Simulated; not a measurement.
PBE against r2SCAN: Au, Li interstitial

The reference is an 8-atom supercell of Au in the fcc (Cu type) structure (space group Fm-3m, No. 225; a = 4.1573 Å) at its relaxed geometry.

(Cell as relaxed with PBE.)

Levels (PAW, earlier PAW set): PBE (420 eV, no spin-orbit coupling); r2SCAN (500 eV, no spin-orbit coupling).

Each level relaxes its own structure.

Modification: one Li atom is added in an open site, starting 1.77 Å (PBE) or 1.75 Å (r2SCAN) from the nearest host atom, atoms relaxed at fixed cell, starting from a slightly rattled geometry.

```csv
quantity,PBE,r2SCAN
final site of the added atom,6 Au at 2.19 Å (octahedral),___
pressure,15.2 GPa,___
largest displacement of a host atom from its site in the perfect cell,0.11 Å,___
```

Task: Given the PBE results, estimate those of r2SCAN.

Result: 
- final site of the added atom, r2SCAN: 6 Au at 2.17 Å (octahedral)
- pressure, r2SCAN: 16.1 GPa
- largest displacement of a host atom from its site in the perfect cell, r2SCAN: 0.11 Å

Both end with the added atom in the octahedral site, with slightly shorter Li–Au distances in r2SCAN; PBE's pressure lies 0.99 GPa below r2SCAN's; the two agree on the largest displacement of a host atom from its site in the perfect cell. Neither level is exact; r2SCAN is the comparison here, not a measurement.

The cell is small, so the values are those of an ordered compound at a high defect concentration; dilute-limit values will differ.
